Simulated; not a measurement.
Antifluorite Li2Se: smallest direct gap on the k points sampled by level of theory

No measured value is used here.

| level (code) | value (eV) |
|---|---|
| LDA+SOC | 3.07 |
| BLYP | 3.61 |
| PBE+SOC | 3.26 |
| PBEsol+SOC | 3.11 |
| r²SCAN+SOC | 3.94 |
| B3LYP (VWN-RPA form) | 4.90 |
| HSE06+SOC | 4.21 |
| Hartree–Fock | 10.51 |
| G0W0@PBEsol | 4.99 ± 0.003 |

Computed values are for a static lattice. Levels without +SOC have no spin–orbit coupling; where heavier elements are present it shifts gaps, mostly down, and can invert bands.  A ± on a computed value is a rough bar: the spread of its extrapolation, a floor set from checks against published values, or a statistical error. Values are at the measured cell. Cutoffs and k meshes differ between the levels. The program's density-functional and Hartree–Fock values are scalar-relativistic unless marked +SOC, with PAW data made under PBE.

The program is a code for electronic structure.
